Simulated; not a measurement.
A user runs the unnamed code on a sheet of TiS2 (3 atoms in the cell) and asks whether the run is sound. The aim is a self-consistent single point with DFT, PBE, plane waves, PAW files.

Cell that was meant: a = 3.3833 Å, b = 3.3833 Å, c = 16.7837 Å, α = 90.00°, β = 90.00°, γ = 120.00°.

Part of the input:

Unnamed-code input:
```yaml
  lattice:
    - [3.383349, 0.000000, 0.000000]
    - [-1.691674, 2.930065, 0.000000]
    - [0.000000, 0.000000, 6.283712]
  atoms:
    - { symbol: Ti, position_ang: [0.000000, 0.000000, 3.141856] }
    - { symbol: S, position_ang: [-0.000001, 1.953378, 4.533711] }
    - { symbol: S, position_ang: [1.691676, 0.976687, 1.750001] }
basis:
  ecutwfc: 420.0
kpoints:
```

The program printed (abridged):

```
   [... lines left out ...]
Symmetry: 12 space group operations
Space group: P-3m1 (ITA 164), of the structure as read, at distance tolerance 4.0e-5 Å
k-points: 7 of 36
Initial density: superposition of atomic densities (chi_scale 0.1, normalization cell, long waves kept (reshape's long-wave potential 0.11 eV rms))
Initial wavefunctions: pseudopotential atomic-orbital guess
Eigensolver: davidson
Functional: x = pbe(κ = 0.804, μ = 0.2195149727645171), c = pbe(β = 0.06672455060314922)
SCF iter   1: F=—  HF=-4309.281254 eV  |F-HF|=—  |Δ(HF+E_count)|=         —  Δρ=8.08e-2  dr2=1.31e1  ethr=3.10e-3  ⟨swp⟩=6.0  Hψ=640  notcnv=0
all-band conjugate gradients solve this SCF's bands
preconditioner: auto → LDOS
SCF iter   2: F=—  HF=-4308.053276 eV  |F-HF|=—  |Δ(HF+E_count)|=    1.23e0  S|Δr|=    0.00e0  Δρ=4.56e-2  dr2=1.48e0  ethr=3.10e-3  ⟨swp⟩=4.4  Hψ=325  notcnv=0
   [... lines left out ...]
SCF iter   6: F=—  HF=-4307.660397 eV  |F-HF|=—  |Δ(HF+E_count)|=   1.25e-4  S|Δr|=    0.00e0  Δρ=3.04e-4  dr2=6.30e-5  ethr=7.20e-6  ⟨swp⟩=2.0  Hψ=142  notcnv=0
SCF iter   7: F=—  HF=-4307.660400 eV  |F-HF|=—  |Δ(HF+E_count)|=   2.98e-6  S|Δr|=    0.00e0  Δρ=5.33e-5  dr2=2.69e-6  ethr=2.62e-7  ⟨swp⟩=2.6  Hψ=177  notcnv=0
SCF iter   8: F=-4307.660400 eV  HF=-4307.660400 eV  |F-HF|=3.42e-8  |Δ(HF+E_count)|=   4.31e-8  S|Δr|=    0.00e0  Δρ=7.96e-6  dr2=6.35e-8  ethr=4.17e-10  ⟨swp⟩=6.0  Hψ=637  notcnv=0
SCF 1 converged in 8 iterations: F = -4307.660400 eV  dr2 = 6.35e-8
Stability not checked (fill_not_monotonic)
Free energy (F): -4307.660400 eV
Internal energy: -4307.659879 eV  (E = F + TS)
E sigma→0 (E₀):  -4307.660270 eV
Entropy (-TS):   -0.000520 eV (-0.173 meV/atom)
Fermi energy:    6.800482 eV
--- Forces (eV/Å), atoms counted from 1 ---
  atom   1  Ti     0.00000000    -0.00000000     0.00000000
  atom   2  S     -0.00000000    -0.00000000     0.48882188
  atom   3  S      0.00000000     0.00000000    -0.48882188
--- Stress (GPa, compression-positive) ---
        4.480617      -0.000000       0.000000
       -0.000000       4.480617      -0.000000
        0.000000      -0.000000       1.927663
  P = ⅓ Tr σ = 3.6296 GPa (36.296 kbar)
  The stress holds the Pulay correction. Without it, at fixed plane waves, as pw.x and ABINIT print it: P = 3.6008 GPa
```

### Question
Can these results be used? Check the input.

### Answer
The run is not sound. The fault is too little vacuum between periodic images. Layers that are a few Å apart interact, so the cell no longer models an isolated surface or sheet. To fix it, widen the vacuum. The run converged in 8 iterations without an error; against the sound input the free energy drops by 7.7 meV/atom and the largest force goes from 0.529 to 0.489 eV/Å.

An input that runs soundly differs in these lines (not the only fix; some lines may just follow from the change or write a value another way):
```diff
-    - [0.000000, 0.000000, 6.283712]
+    - [0.000000, 0.000000, 16.783707]
-    - { symbol: Ti, position_ang: [0.000000, 0.000000, 3.141856] }
-    - { symbol: S, position_ang: [-0.000001, 1.953378, 4.533711] }
-    - { symbol: S, position_ang: [1.691676, 0.976687, 1.750001] }
+    - { symbol: Ti, position_ang: [0.000000, 0.000000, 8.391853] }
+    - { symbol: S, position_ang: [-0.000001, 1.953378, 9.783710] }
+    - { symbol: S, position_ang: [1.691676, 0.976687, 6.999997] }
```

With that input, the run converged in 10 iterations: free energy E − TS (on the zero of these files) -4307.6373 eV; Fermi level (on the code's own zero) -1.03 eV; pressure averaged over the cell with its vacuum 1.33 GPa; largest force (vector length) 0.529 eV/Å (DFT, PBE, plane waves, PAW files).

On the sound input: the starting cell was generated: these elements placed on a structure prototype, without a prior relaxation; it need not be a known phase or ordering of this composition. Its lattice was rescaled in the plane by a random factor within 2.5 % of one. Spin polarisation is off, so a magnetic state, if there is one, cannot be reached.
